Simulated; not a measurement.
Some atoms of an NVE trajectory of MoTe2 (2H layers), cell Te48Mo24, started from the crystal [in the run: it stayed crystalline; mean temperature 422 K (target 420 K); density 7.74 g/cm³]; time step 3.0 fs, velocity Verlet. Level of theory: PBE + D3(BJ), large-core Te (plane waves, PAW). On the run's last frame a denser k-mesh moved the forces by 0.065 eV/Å rms, the static pressure by -0.32 GPa and the free energy by -17 meV/atom, which is about how far such values are converged.

```
atom  mass (u)                 x y z (Å)                       v (Å/fs)                F (eV/Å)
----  --------  ------------------------  -----------------------------  ----------------------
Mo25    95.950  5.34255 0.79829 10.58028  -0.001613 -0.003508 -0.001251   0.0173 0.2630 -0.2016
Mo28    95.950   5.47179 5.05297 3.51061     0.000508 0.000723 0.000141  -0.4837 0.6482 -0.2547
Mo52    95.950   9.06821 5.15380 3.45829  -0.001476 -0.000432 -0.000976   -0.9510 0.1813 0.3291
Te65   127.600   8.81307 7.19960 5.34904     0.000151 0.001428 0.001001  1.2043 -0.5474 -0.0613
```

### Question
Give their positions one step later.

### Answer
x' = x + vΔt + FΔt²/(2m), with 1 eV/(Å·u) = 0.0096485 Å/fs².
```csv
atom,x' y' z' (Å)
Mo25,5.33772 0.78788 10.57644
Mo28,5.47309 5.05543 3.51092
Mo52,9.06335 5.15259 3.45551
Te65,8.81393 7.20370 5.35202
```
